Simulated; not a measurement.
Defect calculation: C on the As site + 1 H in zinc-blende InAs

Computed with PBE, PAW (plane waves to 420 eV). Details: 64-site cell; 2×2×2 shifted k-points; start: the As site; H antibonding at the dopant; no spin–orbit coupling; the functional closes the host's gap; finite-size errors of tenths of an eV; relaxed from one start, so a lower configuration may exist.

Neighbours after relaxation, in Å: of the C atom: H 1.11, In 2.24, In 2.24, In 2.24; of the H atom: C 1.11, In 2.48, In 2.74, In 2.74, In 2.74.

The name describes the start; the neighbours show where the atoms ended.

```json
[
 {"charge": "0", "moment (μB)": "not spin-polarised", "largest move off a lattice site (Å)": "0.59"}
]
```
